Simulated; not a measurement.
The reference is Lu in the hcp (Mg type) structure (space group P6_3/mmc, No. 194; relaxed with 0.1 eV smearing).

```yaml
crystal:
  lattice:
    - [3.50616, 0.00000, 0.00000]
    - [-1.75308, 3.03643, 0.00000]
    - [0.00000, 0.00000, 5.48202]
  atoms:
    - { symbol: Lu, position: [0.66667, 0.33333, 0.75000] }
    - { symbol: Lu, position: [0.33333, 0.66667, 0.25000] }
```

Cartesian axes are those of the cell as printed.

The values are results of Kohn–Sham DFT with the PBE functional, run with PAW and 420 eV plane waves, scalar-relativistic without spin-orbit coupling, not measurements.

Now apply this change: uniaxial strain ε_xx = +1.00 %, all other strain components held at zero; the atoms relax in the strained cell.

Task: Predict the stress tensor and what it implies for the stiffness.

Result: Stress of the strained cell less that of the base (GPa, compression positive):
```
   -0.9     0.0     0.0
    0.0    -0.3     0.0
    0.0     0.0    -0.2
```

Then −Δσ_ii/ε with ε = 0.0100 gives relaxed-ion elastic constants: C11 ≈ 87 GPa and C12 ≈ 28 GPa.

No phonon test of stability was made.
